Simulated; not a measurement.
Starting geometry of a relaxation of a model of amorphous Ga$_{24}$O$_{37}$Li$_{2}$, as a machine-learned potential (CHGNet) left it. It is a model cell: composition and starting density were chosen by hand, and all elements were melted together.

```
Ga24Li2O37
1.0
    9.16639     0.00000     0.00000
    0.00000     9.16639     0.00000
    0.00000     0.00000     9.16639
Ga O Li
24 37 2
Direct
  0.36304   0.38764   0.54192
  0.10112   0.73476   0.18332
  0.02845   0.39843   0.42313
  0.09006   0.72020   0.56079
  0.88994   0.99921   0.64089
  0.46959   0.76171   0.10504
  0.16857   0.42426   0.08580
  0.65472   0.27615   0.72353
  0.62668   0.65364   0.80181
  0.37225   0.24397   0.88290
  0.60263   0.04458   0.16900
  0.20987   0.05126   0.12444
  0.77954   0.57310   0.18398
  0.12277   0.94675   0.83067
  0.90572   0.23332   0.14609
  0.21170   0.07626   0.48205
  0.33453   0.64459   0.36396
  0.53150   0.89031   0.47722
  0.27759   0.59467   0.78869
  0.50262   0.41071   0.18178
  0.89909   0.50973   0.88489
  0.78710   0.65377   0.51498
  0.83729   0.87571   0.00595
  0.69618   0.21986   0.41897
  0.59040   0.57714   0.10099
  0.49747   0.75795   0.32884
  0.12008   0.04065   0.30871
  0.15444   0.75997   0.74888
  0.80960   0.69443   0.88888
  0.62367   0.88257   0.02827
  0.55288   0.30206   0.54707
  0.63022   0.74377   0.61274
  0.35555   0.34992   0.05626
  0.89134   0.26590   0.34882
  0.09748   0.89019   0.04375
  0.39411   0.45255   0.34447
  0.61181   0.24732   0.22382
  0.72684   0.46320   0.76823
  0.44147   0.69879   0.86816
  0.81697   0.05370   0.12589
  0.10405   0.50795   0.90438
  0.97229   0.54681   0.56026
  0.09495   0.22909   0.07727
  0.91166   0.97143   0.84009
  0.66284   0.01147   0.37576
  0.40262   0.98305   0.15517
  0.38304   0.99433   0.55431
  0.28971   0.65731   0.13658
  0.16638   0.76273   0.37863
  0.29396   0.59081   0.57083
  0.73909   0.52835   0.37266
  0.88997   0.74702   0.17745
  0.90344   0.82908   0.52012
  0.78625   0.16668   0.61016
  0.84778   0.41720   0.06217
  0.55961   0.17233   0.86162
  0.35145   0.39742   0.75459
  0.08998   0.03302   0.63911
  0.18816   0.28785   0.49633
  0.07677   0.50307   0.24915
  0.27545   0.06626   0.89718
  0.47483   0.96757   0.84868
  0.90439   0.94823   0.31671
```

The numbers are results of PBE, scalar-relativistic without spin-orbit coupling (plane waves to 420 eV, PAW), not measurements. Sampling: the zone centre alone; Fermi-Dirac width 0.02 eV; no spin polarisation. The cell may change its shape at fixed volume.

Neighbours within Ga-Ga 2.68 Å, Ga-O 2.52 Å, Ga-Li 2.77 Å, O-O 1.58 Å, O-Li 2.33 Å, Li-Li 2.86 Å count as bonded. Two cations that share two anions don't count as bonded, nor two that share one unless they lie closer than Ga-Ga 2.61 Å, Ga-Li 2.70 Å, Li-Li 2.78 Å.

### Question
What does the relaxation do?

### Answer
The energy falls by 5 meV/atom in 10 steps, and the largest force component goes from 0.35 to 0.022 eV/Å. The run converged. Stress components of up to 0.4 GPa stay. Mean coordination at one set of cut-offs (metal atoms count anions alone where O, N, F or Cl are present): Ga 4.58 to 4.54, O 3.16 to 3.16, Li 3.50 to 4.00.

### Question
Which 6 atoms move most, and how (Å, apart from the cell's own change and a common shift)?

### Answer

| atom | dx | dy | dz |
|---|---|---|---|
| Li62 | 0.06 | -0.03 | 0.26 |
| O47 | 0.04 | 0.11 | -0.01 |
| O36 | -0.08 | -0.05 | -0.05 |
| O31 | 0.02 | 0.10 | -0.02 |
| O28 | -0.07 | -0.04 | 0.02 |
| Ga10 | -0.03 | -0.05 | -0.06 |
